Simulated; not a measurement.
System: HgO (P3₁21, No. 152, 6 atoms in the cell; start mp-7826; a measured phase of this formula has another space group). Method: PBE0 (PAW).

The input as run:

Input:
```yaml
crystal:
  lattice:
    - [3.6158183835, 0.0, 0.0]
    - [-1.8079091917, 3.1313905756, 0.0]
    - [0.0, 0.0, 8.7389636878]
  atoms:
    - { symbol: Hg, position: [0.2341124995, 0.2341124995, 0.5] }
    - { symbol: Hg, position: [0.7658875005, 0.0, 0.8333333333] }
    - { symbol: Hg, position: [0.0, 0.7658875005, 0.1666666667] }
    - { symbol: O, position: [0.549543751, 0.549543751, 0.0] }
    - { symbol: O, position: [0.450456249, 0.0, 0.3333333333] }
    - { symbol: O, position: [0.0, 0.450456249, 0.6666666667] }
basis:
  ecutwfc: 460
  ecutrho_ratio: 4
  xc_grid: 2
kpoints:
  mp_grid: { grid: [9, 9, 4] }
  band_path:
    path:
      - [0, 0, 0]
      - [0.2, 0, 0.5]
      - [0.030303, 0.030303, 0]
    npoints: 1
hamiltonian:
  xc: pbe0
  dispersion: none
  pseudopotentials: { paw: { folder: ./paw }, kind: paw }
scf:
  occupations: { method: fermi_dirac, width: 0.01 }
  convergence: { dr2_threshold: 0.0000000006 }
output:
  forces: true
  stress: true
  eigenvalues: true
  write_bands: true
```

Q: How many irreducible k-points, plane waves at Γ does the program set up, and what pressure does the run end with?

A: 43 irreducible k-points, 2227 plane waves at Γ; P = 1.22 GPa, so the cell is compressed on average and its volume would grow at this level.

Output (set-up and result lines):

```
WARN output.stress: scf.exx.energy_threshold = 1e-6 eV is looser than the 6e-8 eV advised for a stress under a hybrid functional (1e-8 eV for each atom of the …
Crystal: 6 atoms, lattice volume = 98.947 Å³
Basis set: ecut = 460 eV, 2227 PW (Γ), exchange–correlation on 54×54×128 points (8 copies of the dense FFT grid, shifted against one another)
Bands: 47, of which v1, the nominal top of the filled ones, is band 39 counted from 1 (38 counted from 0)
Symmetry: 6 space group operations
Space group: P3121 (ITA 152), of the structure as read, at distance tolerance 4.6e-5 Å
k-points: 43 of 324 (time reversal used)
Initial density: superposition of atomic densities (chi_scale 0.1, normalization cell, long waves kept (reshape's long-wave potential 0.00 eV rms))
Functional: x = pbe(κ = 0.804, μ = 0.2195149727645171), c = pbe(β = 0.06672455060314922), warm-up for x = 0.75 pbe(κ = 0.804, μ = 0.2195149727645171) + 0.25 exact, c = pbe(β = 0.06672455060314922)
SCF iter   1: F=—  HF=-43143.724787 eV  |F-HF|=—  |Δ(HF+E_count)|=         —  Δρ=6.56e-2  dr2=2.10e0
SCF iter   2: F=—  HF=-43143.329115 eV  |F-HF|=—  |Δ(HF+E_count)|=   3.96e-1  Δρ=2.37e-2  dr2=1.59e-1
  ...
Crystal: 6 atoms, lattice volume = 98.947 Å³
Initial density: handed on by an earlier stage of this run
Functional: x = 0.75 pbe(κ = 0.804, μ = 0.2195149727645171) + 0.25 exact, c = pbe(β = 0.06672455060314922)
Crystal: 6 atoms, lattice volume = 98.947 Å³
SCF 3 converged in 6 iterations: F = -43143.280177 eV  dr2 = 1.18e-10
Crystal: 6 atoms, lattice volume = 98.947 Å³
SCF iter   1: F=—  HF=-43143.280177 eV  |F-HF|=—  |Δ(HF+E_count)|=         —  Δρ=4.62e-6  dr2=7.34e-9
SCF iter   2: F=—  HF=-43143.280177 eV  |F-HF|=—  |Δ(HF+E_count)|=  4.29e-10  Δρ=2.35e-6  dr2=1.56e-9
SCF 4 converged in 3 iterations: F = -43143.280177 eV  dr2 = 2.66e-10
Free energy (F): -43143.280177 eV
Internal energy: -43143.280177 eV  (E = F + TS)
E sigma→0 (E₀):  -43143.280177 eV
Fermi energy:    10.618294 eV
--- Stress (GPa, compression-positive) ---
        1.400529      -0.000000       0.000000
       -0.000000       1.400529      -0.000000
        0.000000      -0.000000       0.852157
  P = ⅓ Tr σ = 1.2177 GPa (12.177 kbar)
```

The PAW data were made under PBE.

Note: cell and atoms aren't relaxed at this level (pressure 1.2 GPa).

A start named mp-… is a Materials Project structure, which need not be a measured phase.
